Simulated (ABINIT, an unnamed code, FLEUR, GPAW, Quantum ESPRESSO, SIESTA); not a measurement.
**One structure in several programs: CsBr (Pm-3m, 2 atoms in the cell)**

Self-consistent single point.

```yaml
crystal:
  lattice:
    - [4.33816, 0.00000, 0.00000]
    - [0.00000, 4.33816, 0.00000]
    - [0.00000, 0.00000, 4.33816]
  atoms:
    - { symbol: Cs, position: [0.00000, 0.00000, 0.00000] }
    - { symbol: Br, position: [0.50000, 0.50000, 0.50000] }
```

Shared settings, as the unnamed code writes them: kpoints.mp_grid.grid = 3 3 3; scf.occupations.method = fixed. Potentials and cutoffs stand in the table.

```json
[
 {"code": "FLEUR", "model": "PBE, all-electron FLAPW (FLEUR), scalar-relativistic valence", "pressure (GPa)": "–", "gap on the mesh (eV)": "4.477", "cutoff": "Kmax 3.8 1/bohr"},
 {"code": "unnamed code", "model": "PBE, PAW files", "pressure (GPa)": "0.52", "gap on the mesh (eV)": "4.390", "cutoff": "420 eV"},
 {"code": "ABINIT", "model": "PBE, PAW (JTH v2.0 PBE PAW)", "pressure (GPa)": "0.42", "gap on the mesh (eV)": "4.379", "cutoff": "21 Ha"},
 {"code": "Quantum ESPRESSO", "model": "PBE, PseudoDojo standard norm-conserving (PBE) pseudopotentials", "pressure (GPa)": "0.50", "gap on the mesh (eV)": "4.389", "cutoff": "50 Ry"},
 {"code": "GPAW", "model": "PBE, GPAW PAW datasets PBE (gpaw-data 1.0.1)", "pressure (GPa)": "0.57", "gap on the mesh (eV)": "4.392", "cutoff": "550 eV"},
 {"code": "SIESTA", "model": "GGA PBE, numerical atomic orbitals DZP, PseudoDojo PBE standard norm-conserving potentials (rewritten from UPF to PSML)", "pressure (GPa)": "0.56", "gap on the mesh (eV)": "4.231", "cutoff": "grid 400 Ry"}
]
```

A dash marks a value that a program does not give, or that is left out as unsure.

Gaps are read on the mesh.

The spread over the programs that give each value: pressure within 0.15 GPa; gap on the mesh within 0.246 eV.

SIESTA uses small atom-centred bases, whose incompleteness enters pressures, forces and empty levels differently from a plane-wave cutoff. FLEUR treats all electrons, but the usual bases taken here (sphere radii, linearisation, local orbitals, empty states) were not tested for convergence, so the values are no reference for the others. The unnamed code's pressure is given at a fixed set of plane waves, as the other plane-wave codes print theirs. In the gap, SIESTA (by 0.159) lies more than 0.12 eV from the median of the plane-wave programs.

On the base mesh (6 6 6) the same programs gave: the unnamed code pressure 0.47 GPa, gap on the mesh 4.387 eV; Quantum ESPRESSO pressure 0.45 GPa, gap on the mesh 4.386 eV; ABINIT pressure 0.37 GPa, gap on the mesh 4.372 eV; GPAW pressure 0.52 GPa, gap on the mesh 4.386 eV; FLEUR gap on the mesh 4.474 eV; SIESTA pressure 0.50 GPa, gap on the mesh 4.201 eV.

The starting cell comes from a database of computed structures (which also holds hypothetical and non-ambient phases and stackings), without a prior relaxation at this level. Its lattice was rescaled by a random factor within 2.5 % of one.

Left out of this page: CP2K (on another mesh); Elk (not drawn, or without a comparable value).

Keys are those of the unnamed code.
